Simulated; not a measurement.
A structure of Ti(Si,Ge)2 alloy cell Ti4Ge7Si (TiSi2 (C54) type start) off equilibrium:

```
CELL_PARAMETERS angstrom
     -5.03222     4.30785    -4.42917
      5.03222     4.30785     4.42917
      5.02788     4.30785    -4.42422
ATOMIC_POSITIONS crystal
  Ti 0.74829 0.99829 0.25000
  Ti 0.99809 0.49984 0.49926
  Ti 0.24988 0.99988 0.75000
  Ti 0.49910 0.49735 0.00074
  Ti 0.87231 0.49805 0.12617
  Ti 0.12422 0.99848 0.37383
  Ti 0.37654 0.50076 0.62305
  Ti 0.62381 0.99958 0.87695
  Ge 0.08194 0.33194 0.25000
  Ge 0.34083 0.84034 0.48834
  Ge 0.58699 0.33699 0.75000
  Ge 0.82869 0.82918 0.01166
  Ge 0.41637 0.66638 0.25000
  Ge 0.66754 0.16682 0.50218
  Ge 0.91996 0.66997 0.75000
  Ge 0.16900 0.16972 0.99782
  Si 0.79184 0.66760 0.37841
  Ge 0.03972 0.16495 0.62734
  Ge 0.29229 0.66706 0.87266
  Si 0.54601 0.17025 0.12159
  Ge 0.46267 0.33226 0.37256
  Ge 0.70972 0.82772 0.62165
  Ge 0.94937 0.33137 0.87835
  Ge 0.20482 0.83523 0.12744
```

Level of theory: r2SCAN (plane waves to 500 eV, PAW). No spin–orbit coupling; the runs are not spin-polarised. Its k-point mesh 5×5×5, Fermi–Dirac width 0.05 eV.

**Question.** What forces act on the atoms (eV/Å, in the order given), and what is the pressure?

**Answer.** 
| atom | Fx | Fy | Fz |
|---|---|---|---|
| Ti1 | 0.000 | 0.007 | 0.000 |
| Ti2 | 0.086 | 0.074 | 0.003 |
| Ti3 | 0.000 | 0.068 | 0.000 |
| Ti4 | -0.086 | 0.074 | -0.003 |
| Ti5 | 0.043 | 0.103 | -0.023 |
| Ti6 | -0.043 | 0.103 | 0.023 |
| Ti7 | -0.010 | 0.007 | -0.019 |
| Ti8 | 0.010 | 0.007 | 0.019 |
| Ge9 | 0.000 | 0.042 | 0.000 |
| Ge10 | 0.139 | -0.043 | -0.086 |
| Ge11 | 0.000 | -0.130 | 0.000 |
| Ge12 | -0.139 | -0.043 | 0.086 |
| Ge13 | 0.000 | -0.111 | 0.000 |
| Ge14 | -0.083 | -0.040 | -0.049 |
| Ge15 | 0.000 | 0.063 | 0.000 |
| Ge16 | 0.083 | -0.040 | 0.049 |
| Si17 | -0.087 | -0.152 | -0.004 |
| Ge18 | -0.018 | 0.034 | -0.013 |
| Ge19 | 0.018 | 0.034 | 0.013 |
| Si20 | 0.087 | -0.152 | 0.004 |
| Ge21 | 0.158 | -0.042 | 0.017 |
| Ge22 | 0.237 | 0.090 | 0.024 |
| Ge23 | -0.237 | 0.090 | -0.024 |
| Ge24 | -0.158 | -0.042 | -0.017 |

Pressure: -3.25 GPa.
